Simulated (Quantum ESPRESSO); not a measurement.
**Several settings converged on InN (R3m, 2 atoms in the cell)**

```
InN
1.0
    0.00000     2.47755     2.47755
    2.47755     0.00000     2.47755
    2.47755     2.47755     0.00000
In N
1 1
Direct
  0.00583   0.00583   0.00583
  0.25000   0.25000   0.25000
```

Base method: LDA (PZ), GBRV 1.5 ultrasoft (LDA) pseudopotentials (plane waves; Quantum ESPRESSO).

Base settings: ecutwfc = 40 Ry; ecutrho = 200 Ry; occupations = smearing; smearing = fermi-dirac; degauss = 0.00147 Ry; potentials = {In: in_lda_v1.4.uspp.F.UPF, N: n_lda_v1.2.uspp.F.UPF}; K_POINTS = automatic 9 9 9 0 0 0; conv_thr = 1e-10 Ry; mixing_beta = 0.5.

The count of work is k-points × plane waves × bands × iterations; it is no time. Core times come from one kind of shared machine, to one figure; runs under 30 s give none.

**The k-point mesh at a smearing width of 0.02 eV**

Only quantities that move along the ladder and can be compared are tabulated.

```csv
K_POINTS,free energy less the last step's (meV/atom),pressure (GPa),largest difference of a force vector from the last step's (eV/Å),count of work / last
automatic 4 4 4 0 0 0,29.64,-2.27,0.008,0.013
automatic 6 6 6 0 0 0,3.01,-2.50,0.003,0.031
automatic 13 13 13 0 0 0,-0.01,-2.55,0.000,0.22
automatic 22 22 22 0 0 0,0.00,-2.56,0.000,1.0
```

Coarsest K_POINTS that holds the pressure within 0.2 GPa of the last step, with all finer ones: automatic 6 6 6 0 0 0, at 0.031 of the last step's count of work; the step before is off by 0.29 GPa.

Coarsest K_POINTS that holds the free energy within 0.5 meV/atom of the last step, with all finer ones: automatic 13 13 13 0 0 0, at 0.22 of the last step's count of work; the step before is off by 3.0 meV/atom.

Coarsest K_POINTS that holds the forces within 0.005 eV/Å of the last step, with all finer ones: automatic 6 6 6 0 0 0, at 0.031 of the last step's count of work; the step before is off by 0.008 eV/Å.

**The mesh under tetrahedron occupations**

In this ladder: occupations = tetrahedra_opt; smearing = default; degauss = default.

Only quantities that move along the ladder and can be compared are tabulated.

| K_POINTS | free energy less the last step's (meV/atom) | pressure (GPa) | count of work / last | core time / last (rough) |
|---|---|---|---|---|
| automatic 5 5 5 0 0 0 | 8.52 | -2.46 | 0.021 | – |
| automatic 6 6 6 0 0 0 | 3.11 | -2.50 | 0.036 | – |
| automatic 7 7 7 0 0 0 | 1.28 | -2.53 | 0.049 | – |
| automatic 11 11 11 0 0 0 | 0.11 | -2.55 | 0.16 | 0.2 |
| automatic 17 17 17 0 0 0 | -0.01 | -2.56 | 0.55 | 0.7 |
| automatic 21 21 21 0 0 0 | 0.00 | -2.56 | 1.0 | 1 |

Coarsest K_POINTS that holds the free energy within 1 meV/atom of the last step, with all finer ones: automatic 11 11 11 0 0 0, at 0.16 of the last step's count of work and about 0.2 of the last step's time; the step before is off by 1.3 meV/atom.

On the base run: the starting cell has typed, rounded lattice constants, without a prior relaxation at this level. Its lattice was rescaled by up to half a per cent. One atom was moved a little off its site on purpose. The run gives no clean gap (levels at the Fermi energy touch, overlap or are partly filled at this smearing), which alone does not show that the compound is a metal.
